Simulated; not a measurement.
A structure of GaSe (GaSe-type monolayer start, 48-atom cell) (held in this type by symmetry, stable or not) off equilibrium:

```xyz
48
Lattice="11.4600 6.6164 0.0000 -11.4600 6.6164 0.0000 0.0000 0.0000 20.0000" Properties=species:S:1:pos:R:3 pbc="T T T"
Ga    -5.7300     5.5137    11.2300
Ga    -7.6400     8.8219    11.2300
Ga     0.0000     2.2055    11.2300
Ga    -1.9100     5.5137    11.2300
Ga    -3.8200     8.8219    11.2300
Ga     1.9100     5.5137    11.2300
Ga     0.0000     8.8219    11.2300
Ga    -1.9100    12.1301    11.2300
Ga     5.7300     5.5137    11.2300
Ga     3.8200     8.8219    11.2300
Ga    -9.5500     5.5137    11.2300
Ga    -3.8200     2.2055    11.2300
Ga    -5.7300     5.5137     8.7700
Ga    -7.6400     8.8219     8.7700
Ga     0.0000     2.2055     8.7700
Ga    -1.9100     5.5137     8.7700
Ga    -3.8200     8.8219     8.7700
Ga     1.9100     5.5137     8.7700
Ga     0.0000     8.8219     8.7700
Ga    -1.9100    12.1301     8.7700
Ga     5.7300     5.5137     8.7700
Ga     3.8200     8.8219     8.7700
Ga    -9.5500     5.5137     8.7700
Ga    -3.8200     2.2055     8.7700
Se    -3.8200     4.4110    12.3200
Se    -5.7300     7.7192    12.3200
Se    -9.5500     7.7192    12.3200
Se     0.0000     4.4110    12.3200
Se    -1.9100     7.7192    12.3200
Se     3.8200     4.4110    12.3200
Se     1.9100     7.7192    12.3200
Se     0.0000    11.0274    12.3200
Se    -3.8200    11.0274    12.3200
Se     5.7300     7.7192    12.3200
Se    -7.6400     4.4110    12.3200
Se    -1.9100     1.1027    12.3200
Se    -3.8200     4.4110     7.6800
Se    -5.7300     7.7192     7.6800
Se    -9.5500     7.7192     7.6800
Se     0.0000     4.4110     7.6800
Se    -1.9100     7.7192     7.6800
Se     3.8200     4.4110     7.6800
Se     1.9100     7.7192     7.6800
Se     0.0000    11.0274     7.6800
Se    -3.8200    11.0274     7.6800
Se     5.7300     7.7192     7.6800
Se    -7.6400     4.4110     7.6800
Se    -1.9100     1.1027     7.6800
```

Level of theory: PBE (plane waves to 420 eV, PAW). Scalar-relativistic, without spin–orbit coupling. Its k-point mesh 2×2×1, Fermi–Dirac width 0.01 eV.

Task: What forces act on the atoms (eV/Å, in the order given)?

Result: 
```csv
atom,Fx,Fy,Fz
Ga1,0.000,0.000,-0.499
Ga2,0.000,0.000,-0.499
Ga3,0.000,0.000,-0.499
Ga4,0.000,0.000,-0.499
Ga5,0.000,0.000,-0.499
Ga6,0.000,0.000,-0.499
Ga7,0.000,0.000,-0.499
Ga8,0.000,0.000,-0.499
Ga9,0.000,0.000,-0.499
Ga10,0.000,0.000,-0.499
Ga11,0.000,0.000,-0.499
Ga12,0.000,0.000,-0.499
Ga13,0.000,0.000,0.499
Ga14,0.000,0.000,0.499
Ga15,0.000,0.000,0.499
Ga16,0.000,0.000,0.499
Ga17,0.000,0.000,0.499
Ga18,0.000,0.000,0.499
Ga19,0.000,0.000,0.499
Ga20,0.000,0.000,0.499
Ga21,0.000,0.000,0.499
Ga22,0.000,0.000,0.499
Ga23,0.000,0.000,0.499
Ga24,0.000,0.000,0.499
Se25,0.000,0.000,0.592
Se26,0.000,0.000,0.592
Se27,0.000,0.000,0.592
Se28,0.000,0.000,0.592
Se29,0.000,0.000,0.592
Se30,0.000,0.000,0.592
Se31,0.000,0.000,0.592
Se32,0.000,0.000,0.592
Se33,0.000,0.000,0.592
Se34,0.000,0.000,0.592
Se35,0.000,0.000,0.592
Se36,0.000,0.000,0.592
Se37,0.000,0.000,-0.592
Se38,0.000,0.000,-0.592
Se39,0.000,0.000,-0.592
Se40,0.000,0.000,-0.592
Se41,0.000,0.000,-0.592
Se42,0.000,0.000,-0.592
Se43,0.000,0.000,-0.592
Se44,0.000,0.000,-0.592
Se45,0.000,0.000,-0.592
Se46,0.000,0.000,-0.592
Se47,0.000,0.000,-0.592
Se48,0.000,0.000,-0.592
```
